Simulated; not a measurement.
Output of an unnamed-code run (abridged):

```
WARN basis.ecutwfc = 420 eV, the default
Pseudopotentials: kind: paw
Pseudopotential: Ti, paw, valence charge 12
Pseudopotential: Zn, paw, valence charge 12
Crystal: 4 atoms, lattice volume = 62.706 Å³
Basis set: ecut = 420 eV, 1249 PW (Γ), exchange–correlation on 72×72×72 points (8 copies of the dense FFT grid, shifted against one another)
Bands: 31, of which v1, the nominal top of the filled ones, is band 24 counted from 1 (23 counted from 0)
Symmetry: 16 space group operations
Space group: I4/mmm (ITA 139), of the structure as read, at distance tolerance 4.0e-5 Å
Magnetic group: BNS 139.531 (UNI 1191), of the structure as read, at distance tolerance 4.0e-5 Å
k-points: 30 of 216
PAW frozen core: Ti, regenerated for the run's functional, and the local potential with it
PAW frozen core: Zn, regenerated for the run's functional, and the local potential with it
Initial density: superposition of atomic densities (chi_scale 0.1, normalization cell)
Starting moments: Σ|m| = 3 μB on 3 of 4 sites
Initial wavefunctions: pseudopotential atomic-orbital guess
Eigensolver: davidson
Functional: x = pbesol(κ = 0.804, μ = 0.12345679012345678), c = pbesol(β = 0.046)
SCF iter   1: F=—  HF=-10704.591891 eV  |F-HF|=—  |Δ(HF+E_count)|=         —  Δρ=7.52e-2 (↑7.52e-2 ↓5.16e-2)  dr2=4.93e0  dr2_m=1.07e0  M=0.432 μB ∫|m|=0.515 μB  β_m=0.30  ethr=3.10e-3  ⟨swp⟩=4.8  Hψ=6613  notcnv=0
Mixer restart at iter 1: flushing history
all-band conjugate gradients solve this SCF's bands
preconditioner: auto → Kerker (q_TF=auto, 2.609 Å⁻¹)
spin=Collinear: Kerker preconditioning applied to the charge; magnetization (m = ρ↑ − ρ↓) channel mixes plain (no charge-response kernel on spin).
SCF iter   2: F=—  HF=-10703.458242 eV  |F-HF|=—  |Δ(HF+E_count)|=    1.13e0  Δρ=4.48e-2 (↑4.48e-2 ↓2.58e-2)  dr2=1.12e0  dr2_m=5.66e-1  M=0.383 μB ∫|m|=0.441 μB  β_m=0.41  ethr=3.10e-3  ⟨swp⟩=2.0  Hψ=3464  notcnv=0
SCF iter   3: F=—  HF=-10703.121349 eV  |F-HF|=—  |Δ(HF+E_count)|=   3.37e-1  Δρ=2.10e-2 (↑2.10e-2 ↓1.81e-2)  dr2=4.84e-1  dr2_m=1.49e-1  M=0.260 μB ∫|m|=0.293 μB  β_m=0.48  ethr=2.34e-3  ⟨swp⟩=2.7  Hψ=3302  notcnv=0
SCF iter   4: F=—  HF=-10703.168546 eV  |F-HF|=—  |Δ(HF+E_count)|=   4.72e-2  Δρ=6.29e-3 (↑3.90e-3 ↓6.29e-3)  dr2=5.94e-2  dr2_m=5.93e-3  M=0.097 μB ∫|m|=0.111 μB  β_m=0.71  ethr=1.01e-3  ⟨swp⟩=2.2  Hψ=3014  notcnv=0
SCF iter   5: F=—  HF=-10703.174597 eV  |F-HF|=—  |Δ(HF+E_count)|=   6.05e-3  Δρ=3.24e-3 (↑3.14e-3 ↓3.24e-3)  dr2=1.18e-2  dr2_m=1.05e-4  M=0.016 μB ∫|m|=0.023 μB  β_m=0.86  ethr=1.24e-4  ⟨swp⟩=2.0  Hψ=3479  notcnv=0
SCF iter   6: F=—  HF=-10703.175990 eV  |F-HF|=—  |Δ(HF+E_count)|=   1.39e-3  Δρ=7.29e-4 (↑7.29e-4 ↓7.14e-4)  dr2=6.87e-4  dr2_m=4.00e-5  M=0.011 μB ∫|m|=0.012 μB  β_m=0.85  ethr=2.46e-5  ⟨swp⟩=2.0  Hψ=2298  notcnv=0
SCF iter   7: F=—  HF=-10703.175814 eV  |F-HF|=—  |Δ(HF+E_count)|=   1.76e-4  Δρ=1.40e-4 (↑1.26e-4 ↓1.40e-4)  dr2=2.82e-5  dr2_m=3.71e-6  M=0.004 μB ∫|m|=0.006 μB  β_m=0.93  ethr=1.43e-6  ⟨swp⟩=2.0  Hψ=2319  notcnv=0
SCF iter   8: F=—  HF=-10703.175833 eV  |F-HF|=—  |Δ(HF+E_count)|=   1.91e-5  Δρ=8.42e-5 (↑8.42e-5 ↓6.32e-5)  dr2=6.81e-6  dr2_m=1.01e-6  M=0.002 μB ∫|m|=0.003 μB  β_m=0.86  ethr=5.88e-8  ⟨swp⟩=2.0  Hψ=3387  notcnv=0
SCF iter   9: F=—  HF=-10703.175835 eV  |F-HF|=—  |Δ(HF+E_count)|=   1.90e-6  Δρ=4.02e-5 (↑4.02e-5 ↓3.64e-5)  dr2=1.48e-6  dr2_m=3.29e-7  M=0.001 μB ∫|m|=0.002 μB  β_m=0.93  ethr=1.42e-8  ⟨swp⟩=2.0  Hψ=3106  notcnv=0
SCF iter  10: F=—  HF=-10703.175835 eV  |F-HF|=—  |Δ(HF+E_count)|=   3.68e-8  Δρ=1.28e-5 (↑1.28e-5 ↓4.30e-6)  dr2=1.63e-7  dr2_m=3.14e-8  M=0.000 μB ∫|m|=0.001 μB  β_m=0.97  ethr=3.07e-9  ⟨swp⟩=2.0  Hψ=2588  notcnv=0
SCF iter  11: F=—  HF=-10703.175835 eV  |F-HF|=—  |Δ(HF+E_count)|=   1.91e-9  Δρ=6.31e-6 (↑2.64e-6 ↓6.31e-6)  dr2=6.21e-8  dr2_m=2.82e-9  M=0.000 μB ∫|m|=0.000 μB  β_m=0.98  ethr=3.40e-10  ⟨swp⟩=2.9  Hψ=3185  notcnv=0
SCF iter  12: F=—  HF=-10703.175835 eV  |F-HF|=—  |Δ(HF+E_count)|=   2.43e-8  Δρ=3.04e-6 (↑8.35e-7 ↓3.04e-6)  dr2=1.45e-8  dr2_m=8.32e-10  M=0.000 μB ∫|m|=0.000 μB  β_m=0.99  ethr=1.29e-10  ⟨swp⟩=2.0  Hψ=2254  notcnv=0
SCF iter  13: F=—  HF=-10703.175835 eV  |F-HF|=—  |Δ(HF+E_count)|=  1.18e-10  Δρ=9.16e-7 (↑9.16e-7 ↓4.15e-7)  dr2=1.33e-9  dr2_m=7.30e-11  M=-0.000 μB ∫|m|=0.000 μB  β_m=0.98  ethr=3.02e-11  ⟨swp⟩=2.0  Hψ=2482  notcnv=0
SCF iter  14: F=-10703.175835 eV  HF=-10703.175835 eV  |F-HF|=3.27e-9  |Δ(HF+E_count)|=  8.42e-10  Δρ=9.25e-7 (↑9.25e-7 ↓7.73e-7)  dr2=3.43e-9  dr2_m=7.96e-12  M=-0.000 μB ∫|m|=0.000 μB  ethr=2.77e-12  ⟨swp⟩=1.0  Hψ=4269  notcnv=0
SCF 1 converged in 14 iterations: F = -10703.175835 eV  dr2 = 3.43e-9
WARN: the starting moments were not kept: the SCF closed with an absolute magnetisation of 1.1e-5 μB, where they sum to 3 μB in size (3 sites) …
SCF converged after 14 iterations
Magnetization: -0.0000 μB (24.0000 up, 24.0000 down)
Absolute magnetization: 0.0000 μB (∫|ρ↑−ρ↓|, with the PAW one-centre terms)
Spin contamination: 0.0000 ħ² per cell (⟨S²⟩ above its minimum at these occupations)
Per-site moments (μB) at R_I (Å): [(4.4813575016305636e-7, 1.1338781798338853), (4.481357501834927e-7, 1.1338781798338853), (-5.9504937913008035e-6, 1.1338781798338855), (1.403901920873697e-7, 1.1338781798338855)]
Free energy (F): -10703.175835 eV
Harris-Foulkes:  -10703.175835 eV  (|F-HF|=3.27e-9)
Internal energy: -10703.042791 eV  (E = F + TS)
E sigma→0 (E₀):  -10703.109313 eV
Entropy (-TS):   -0.133044 eV (-33.261 meV/atom)
Fermi energy:    13.410333 eV
--- Per-component energies (eV) ---
  E_band       = -373.703180
  E_kinetic    = 996.294152
  E_local      = -4217.124860  (includes V_loc(G=0)·N_el)
  E_nonlocal   = 1001.069722
  E_hartree    = 1635.421736
  E_xc         = -425.856154
  E_vxc        = -489.417050  (∫ρ·V_xc dr)
  E_paw        = -4908.567950  (= ΣΔE_a)
  E_vpaw       = -935.368487  (= ΣTr[D̂ρ^β])
  E_aug_tail   = -0.000475  (compensation charges beyond the density's cutoff)
  E_ewald      = -4785.494471
  E_core_change = 1.215509  (= ΣΔE_core)
  E_smearing   = -0.133044  (= −TS)
  E_closure    = -0.000000  (closes the sum)
  Σ components = -10703.175835   (vs F -10703.175835, Δ=0.00e0)
--- Forces (eV/Å), atoms counted from 1 ---
  atom   1  Ti     0.00000000     0.00000000     0.00000000
   [... zero for the other atoms too ...]
  max |Σ_I F_I| component: 1.21e-17 eV/Å
--- Stress (GPa, compression-positive) ---
       -0.127458       0.000000      -0.000000
        0.000000      -0.127458       0.000000
       -0.000000       0.000000      -1.347443
  P = ⅓ Tr σ = -0.5341 GPa (-5.341 kbar)
  The stress holds the Pulay correction. Without it, at fixed plane waves, as pw.x and ABINIT print it: P = -0.5751 GPa
--- Band table (eV; the first three rows and the last of 60) ---
  k-point 0 ↑: bands = ["-42.8760", "-42.7204", "-42.6509", "-19.4736", "-19.3717", "-19.3717", "-19.2306", "-19.2306", "-19.0916", "-18.8625", "-18.8267", "-18.8267", "5.9924", "6.5486", "6.5683", "6.5768", "6.6632", "6.6632", "11.2594", "11.2905", [...]
  k-point 1 ↑: bands = ["-42.8548", "-42.7212", "-42.6704", "-19.4940", "-19.3408", "-19.3038", "-19.2401", "-19.2308", "-19.0354", "-18.9794", "-18.8766", "-18.8168", "6.5239", "6.6155", "6.6191", "6.6360", "6.6677", "6.6795", "11.4004", "11.6884", [...]
  k-point 2 ↑: bands = ["-42.8103", "-42.7247", "-42.7092", "-19.5525", "-19.3998", "-19.3289", "-19.2372", "-19.2046", "-18.9691", "-18.9422", "-18.9285", "-18.8009", "6.5665", "6.5720", "6.6565", "6.6770", "6.7375", "8.1122", "10.4848", "12.4244", [...]
  k-point 29 ↓: bands = ["-42.8094", "-42.7876", "-42.6512", "-19.4707", "-19.4707", "-19.2388", "-19.1161", "-19.1066", "-19.1066", "-19.0828", "-18.8492", "-18.8492", "6.4691", "6.5215", "6.5982", "6.6085", "6.6085", "7.6644", "9.0881", "11.0654", [...]
```

The structure:

```xyz
4
Lattice="-1.9437 1.9437 4.1495 1.9437 -1.9437 4.1495 1.9437 1.9437 -4.1495" Properties=species:S:1:pos:R:3 pbc="T T T"
Ti     0.0000     1.9437     2.0747
Ti     1.9437     0.0000     2.0747
Ti     0.0000     0.0000     4.1495
Zn     0.0000     0.0000     0.0000
```
Moments meant for the start (each program seeds them in its own way; μB, in the order of the atoms Ti Ti Ti Zn): 1.0 1.0 1.0 0.0.

Problem. What input produced this log?

Solution. Other spellings and defaults could give the same log, and not every line can be read from it. The input that was run (DFT, PBEsol, plane waves, PAW files made with PBE):

Unnamed-code input:
```yaml
# Ti3Zn
crystal:
  lattice:
    - [-1.943692, 1.943692, 4.149486]
    - [1.943692, -1.943692, 4.149486]
    - [1.943692, 1.943692, -4.149486]
  atoms:
    - { symbol: Ti, position_ang: [0.000000, 1.943692, 2.074743], spin: 1.0 }
    - { symbol: Ti, position_ang: [1.943692, 0.000000, 2.074743], spin: 1.0 }
    - { symbol: Ti, position_ang: [0.000000, 0.000000, 4.149486], spin: 1.0 }
    - { symbol: Zn, position_ang: [0.000000, 0.000000, 0.000000] }
kpoints:
  mp_grid:
    grid: [6, 6, 6]
hamiltonian:
  xc: pbesol
  pseudopotentials:
    paw: { folder: ./paw }
    kind: paw
magnetization:
  spin_polarized: true
scf:
  occupations:
    method: fermi_dirac
    width: 0.1
output:
  forces: true
  eigenvalues: true
  stress: true
```

The starting cell comes from a database of computed structures (which also holds hypothetical and non-ambient phases and stackings), without a prior relaxation at this level. Its lattice was rescaled by a random factor within 2.5 % of one. The starting moments vanished: the run ended non-magnetic. The program warned that a starting moment was not kept. The unnamed code's pressure includes its estimate of the finite-basis (Pulay) stress.

The unnamed code is a first-principles code.
